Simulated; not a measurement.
We look at the energy of the reaction as written. Reaction: cell B + 8 H2O (gas) → cell A. Negative: the products are lower in energy.

Cell A: a periodic stack of composition Si36H32O88, 2.17 g/cm³, strained in plane, with a, b and their angle held at those of SiO2 (quartz, P3₂21); spin state with PBE: run without spin, k-point mesh 2×2×1.
```xyz
156
Lattice="9.8336 -0.0012 0.1712 -4.9178 8.5172 0.0303 0.3866 0.3023 22.4107" Properties=species:S:1:pos:R:3 pbc="T T T"
Si    -0.9080     2.2292     7.5670
Si     1.5921     2.6974     5.8099
Si     2.4993     0.2249     9.3666
O     -0.8618     3.2414     8.8407
O      0.5520     2.0293     6.8805
O      0.9670     3.8802    10.6848
O      3.4571     0.8120     8.1885
O      1.5887     1.4127     9.9955
O      3.0115     2.9270     6.5632
Si    -0.9438     2.0878    13.0028
Si     1.5231     2.4575    11.2398
Si     2.4451     0.1254    14.8687
O     -0.8824     3.1444    14.2380
O      0.5354     1.8531    12.3836
O      1.0114     3.8150    16.0445
O      3.4062     0.7356    13.7054
O      1.5397     1.2839    15.5571
O      2.9825     2.6913    11.9124
Si    -1.0131     2.2483    18.3932
Si     1.5353     2.4276    16.7117
Si     2.6297     0.3782     4.0505
O     -1.0455     3.5019    19.4573
O      0.5289     2.0062    17.9213
O      1.0193     4.0885     5.2055
O      3.8156     0.7070    19.2645
O      1.8171     1.6941     4.5476
O      3.0106     2.5946    17.3704
Si    -3.4374     6.4887     7.5823
Si    -0.9498     6.7932     5.8561
Si     0.0153     4.4417     9.4857
O     -3.3966     7.6146     8.7590
O     -1.9505     6.2063     6.9948
O     -1.5080     8.1107    10.5906
O      0.9406     5.0727     8.3123
O     -0.9890     5.5636    10.0922
O      0.5234     7.0086     6.5043
Si    -3.4999     6.4705    13.0185
Si    -1.0125     6.7111    11.2451
Si    -0.0158     4.3511    14.8911
O     -3.4788     7.5613    14.2255
O     -2.0001     6.2306    12.4472
O     -1.5548     7.9519    16.0519
O      0.8650     5.0392    13.7104
O     -1.0805     5.3923    15.5479
O      0.4728     6.9365    11.8606
Si    -3.6356     6.5993    18.4627
Si    -1.1388     6.5268    16.7142
Si     0.0905     4.6312     3.9562
O     -3.4210     8.0185    19.2955
O     -2.1883     6.1221    17.8946
O     -1.5259     8.2288     5.3483
O      0.8989     5.3018    19.6912
O     -0.8721     5.8049     4.5750
O      0.3309     6.6502    17.3696
Si     4.0121     2.2439     7.6512
Si     6.5103     2.6047     5.8688
Si     7.4208     0.2174     9.4683
O      4.1040     3.2380     8.9373
O      5.4544     1.9800     6.9470
O      5.9372     3.8921    10.7586
O      8.3866     0.7939     8.2874
O      6.5011     1.3973    10.1028
O      7.9274     2.8450     6.6145
Si     3.9484     2.1439    13.1044
Si     6.4441     2.4601    11.3359
Si     7.3042     0.1507    14.8779
O      3.9678     3.2263    14.3226
O      5.4293     1.9054    12.4840
O      5.8599     3.8901    16.1213
O      8.3511     0.6598    13.7392
O      6.4239     1.4060    15.4150
O      7.9077     2.6658    12.0116
Si     4.0656     2.1458    18.5326
Si     6.4473     2.4692    16.6453
Si     7.5477     0.3224     4.0537
O      4.1648     3.3522    19.6343
O      5.5312     1.9181    17.8564
O      5.9496     4.0065     5.2910
O      8.4117     0.8759    19.3535
O      6.6976     1.5957     4.5997
O      7.9532     2.6344    17.2407
Si     1.4903     6.4663     7.6949
Si     3.9352     6.7205     5.9339
Si     4.9722     4.4515     9.5694
O      1.5361     7.5933     8.8694
O      2.9750     6.1540     7.1168
O      3.4137     8.1135    10.6937
O      5.8756     5.0868     8.3807
O      3.9747     5.5709    10.1938
O      5.4089     7.0071     6.5650
Si     1.4107     6.4339    13.0896
Si     3.9196     6.7188    11.3463
Si     4.8458     4.4328    14.9619
O      1.3926     7.5601    14.2659
O      2.9199     6.2152    12.5307
O      3.1953     8.0328    16.1681
O      5.7483     5.0762    13.7759
O      3.8136     5.5033    15.6250
O      5.3921     6.9940    11.9738
Si     1.3242     6.4634    18.6432
Si     3.7472     6.6388    16.7927
Si     5.0912     4.6169     4.0422
O      1.3852     7.9084    19.4469
O      2.8149     6.1723    18.0432
O      3.2751     8.0971     5.3756
O      5.5771     5.5721    19.7190
O      4.0323     5.6888     4.6875
O      5.2446     6.9042    17.3527
O      3.8090     0.7316     2.9545
O     -3.4328     7.9326     3.3948
O     -0.8810     3.5074     3.3150
O      0.9914     5.2692     2.7440
O      8.8621     0.7391     3.1495
O      1.5667     7.9390     3.2057
O      4.1936     3.4989     3.2563
O      6.0242     5.3621     2.9382
H      3.4396     0.6682     1.9907
H      5.5171     8.3734     3.5039
H      8.4723     3.2457    20.5375
H      2.9123     0.2868    19.3290
H      9.1781     2.5590     3.3952
H      1.3363     6.1797     2.8983
H     -4.1910     8.6177    19.2495
H      0.1516     4.6644    19.5220
H      8.9750     0.6055     2.1508
H      0.6722     8.3480     3.1242
H      4.5309     3.0093    20.5216
H      7.5584     0.3487    19.2469
H      4.3094     2.5238     3.2609
H      6.2456     6.3015     3.1654
H      0.5057     8.3654    19.4802
H      5.0276     4.7559    19.5319
O      3.9779     4.5581    23.1376
H      3.0043     4.5365    22.8729
H      3.6430     4.0437     1.6919
O      7.8568     2.1312    21.7893
H      3.0050     9.9654    21.1127
H      8.2071     1.5594    -0.0217
O     -2.3134     6.3356     0.3216
H     -2.2980     5.8108     1.1425
H     -3.2720     6.2941     0.0605
O      5.0533     2.4909    21.9238
H      6.0318     2.4035    22.0200
H      4.7503     3.2928    22.4579
O     -0.2598     0.4689     0.4874
H     -0.2675    -0.4732     0.1369
H      1.0782     1.0236    22.8927
O      3.1561     0.7771    23.0176
H      3.1936    -0.2176    22.8603
H      3.8131     1.2160    22.4238
O      4.8415     6.4435    -0.1708
H      4.3559     5.6932     0.2816
H      5.2675     6.4545    21.2985
O      1.4204     4.5014    22.4484
H      1.2011     4.9535    21.6052
H      1.0503     5.0336    23.1808
```

Cell B: a periodic stack of composition Si36H16O80, 2.43 g/cm³, strained in plane, with a, b and their angle held at those of SiO2 (quartz, P3₂21); spin state with PBE: run without spin, k-point mesh 3×3×1.
```
CELL_PARAMETERS angstrom
      9.83188     0.00185     0.25112
     -4.91434     8.51559    -0.25105
      0.49179    -0.28378    18.80974
ATOMIC_POSITIONS crystal
  Si 0.00788 0.21602 0.30818
  Si 0.28062 0.24309 0.21216
  Si 0.23456 0.98930 0.40449
  O  0.07215 0.35008 0.37171
  O  0.14581 0.18399 0.27550
  O  0.29219 0.42517 0.46796
  O  0.36854 0.05353 0.34093
  O  0.20422 0.12813 0.43729
  O  0.44404 0.27436 0.24477
  Si 0.98867 0.23518 0.59700
  Si 0.26181 0.26244 0.50074
  Si 0.21536 0.00851 0.69330
  O  0.05291 0.36917 0.66055
  O  0.12748 0.20483 0.56419
  O  0.27374 0.44468 0.75672
  O  0.34943 0.07279 0.62978
  O  0.18334 0.14645 0.72599
  O  0.42454 0.29283 0.53352
  Si 0.97425 0.26143 0.88667
  Si 0.24247 0.28125 0.78932
  Si 0.26083 0.97489 0.11481
  O  0.05075 0.41518 0.94181
  O  0.11171 0.22781 0.85383
  O  0.30580 0.40452 0.18025
  O  0.35087 0.10662 0.93046
  O  0.22717 0.11231 0.14767
  O  0.40390 0.30640 0.82122
  Si 0.00788 0.71600 0.30817
  Si 0.28060 0.74306 0.21214
  Si 0.23458 0.48930 0.40450
  O  0.07213 0.85008 0.37169
  O  0.14582 0.68398 0.27549
  O  0.29214 0.92516 0.46796
  O  0.36854 0.55353 0.34093
  O  0.20425 0.62812 0.43730
  O  0.44403 0.77432 0.24474
  Si 0.98864 0.73520 0.59700
  Si 0.26178 0.76245 0.50075
  Si 0.21532 0.50851 0.69331
  O  0.05294 0.86918 0.66055
  O  0.12740 0.70479 0.56418
  O  0.27376 0.94468 0.75672
  O  0.34939 0.57282 0.62978
  O  0.18325 0.64642 0.72600
  O  0.42451 0.79290 0.53355
  Si 0.97425 0.76146 0.88669
  Si 0.24246 0.78125 0.78934
  Si 0.26088 0.47489 0.11480
  O  0.05071 0.91528 0.94179
  O  0.11177 0.72790 0.85387
  O  0.30576 0.90448 0.18024
  O  0.35089 0.60670 0.93052
  O  0.22713 0.61227 0.14765
  O  0.40389 0.80635 0.82120
  Si 0.50788 0.21594 0.30817
  Si 0.78063 0.24312 0.21214
  Si 0.73456 0.98927 0.40448
  O  0.57220 0.35001 0.37169
  O  0.64577 0.18385 0.27546
  O  0.79227 0.42513 0.46793
  O  0.86854 0.05360 0.34093
  O  0.70415 0.12802 0.43732
  O  0.94406 0.27445 0.24476
  Si 0.48867 0.23522 0.59699
  Si 0.76181 0.26241 0.50074
  Si 0.71535 0.00850 0.69332
  O  0.55290 0.36917 0.66056
  O  0.62748 0.20488 0.56419
  O  0.77370 0.44466 0.75673
  O  0.84944 0.07277 0.62980
  O  0.68332 0.14644 0.72600
  O  0.92452 0.29277 0.53353
  Si 0.47425 0.26148 0.88668
  Si 0.74244 0.28123 0.78934
  Si 0.76089 0.97493 0.11479
  O  0.55078 0.41523 0.94181
  O  0.61168 0.22779 0.85385
  O  0.80568 0.40455 0.18029
  O  0.85090 0.10651 0.93042
  O  0.72735 0.11249 0.14759
  O  0.90386 0.30635 0.82123
  Si 0.50787 0.71594 0.30816
  Si 0.78061 0.74309 0.21214
  Si 0.73460 0.48927 0.40449
  O  0.57216 0.85003 0.37168
  O  0.64579 0.68387 0.27548
  O  0.79220 0.92511 0.46792
  O  0.86856 0.55358 0.34093
  O  0.70418 0.62801 0.43732
  O  0.94404 0.77439 0.24474
  Si 0.48864 0.73523 0.59699
  Si 0.76178 0.76240 0.50074
  Si 0.71530 0.50850 0.69332
  O  0.55294 0.86918 0.66056
  O  0.62740 0.70483 0.56416
  O  0.77373 0.94465 0.75674
  O  0.84939 0.57280 0.62980
  O  0.68322 0.64640 0.72602
  O  0.92449 0.79283 0.53355
  Si 0.47425 0.76152 0.88670
  Si 0.74241 0.78122 0.78935
  Si 0.76089 0.47493 0.11479
  O  0.55076 0.91535 0.94179
  O  0.61173 0.72786 0.85389
  O  0.80567 0.90452 0.18029
  O  0.85093 0.60655 0.93046
  O  0.72727 0.61244 0.14759
  O  0.90384 0.80629 0.82122
  O  0.41459 0.05145 0.05968
  O  0.10593 0.85154 0.07105
  O  0.10607 0.35152 0.07099
  O  0.41467 0.55149 0.05969
  O  0.91471 0.05136 0.05970
  O  0.60597 0.85162 0.07102
  O  0.60606 0.35160 0.07097
  O  0.91473 0.55141 0.05970
  H  0.39177 0.05874 0.00939
  H  0.04710 0.73422 0.07401
  H  0.05802 0.39233 0.99209
  H  0.23353 0.04775 0.92753
  H  0.04721 0.23419 0.07392
  H  0.39185 0.55869 0.00939
  H  0.05814 0.89258 0.99208
  H  0.23354 0.54786 0.92762
  H  0.89205 0.05882 0.00940
  H  0.54725 0.73429 0.07390
  H  0.55789 0.39240 0.99211
  H  0.73358 0.04771 0.92747
  H  0.54725 0.23425 0.07383
  H  0.89207 0.55873 0.00939
  H  0.55803 0.89264 0.99210
  H  0.73360 0.54783 0.92757
```

Reference: an isolated H2O molecule (singlet) in a box of 11 × 13 × 13 Å.

Plane-wave PAW calculations with the program, its default PAW set, cutoff 420 eV, 500 eV for r2SCAN. The structures are at rest with PBE+D3(BJ), within the held lattices; other levels are single points on them. HSE06 runs on coarser k-point meshes, mended by the PBE difference between the two meshes. Neutral cells; Fermi-Dirac smearing of at most 0.05 eV in the solids, energies taken to zero width. The lattices are those relaxed with PBE+D3(BJ) or held as stated, so at other levels the solids can be strained, which adds to the spread. Larger cells are relaxed from a start prepared with the learned potential CHGNet, on a coarser mesh till forces fall under 0.03 eV/Å, which some starts already meet. A dispersion term (D3(BJ), or D4 for r2SCAN) was computed beside these levels and is taken off wherever the name lacks it. Nuclei at rest; no vibrational terms. Cells are local rest points, mostly with their start's symmetry. Values are for these cell sizes. Cell B has symmetry C2 within 0.02 Å and got no random move, so less symmetric positions, which may lie lower, weren't tried.

Predict the value from r2SCAN+D4.

-4.02 eV, for cell B + 8 H2O (gas) → cell A.

List the value at the remaining levels and say how far they part.


```csv
Method,value (eV),less r2SCAN+D4
PBE,-3.90,0.12
PBE+D3(BJ),-4.20,-0.18
r2SCAN,-3.93,0.09
HSE06,-3.67,0.35
```

The levels shown span 0.53 eV, from PBE+D3(BJ) (-4.20) to HSE06 (-3.67).
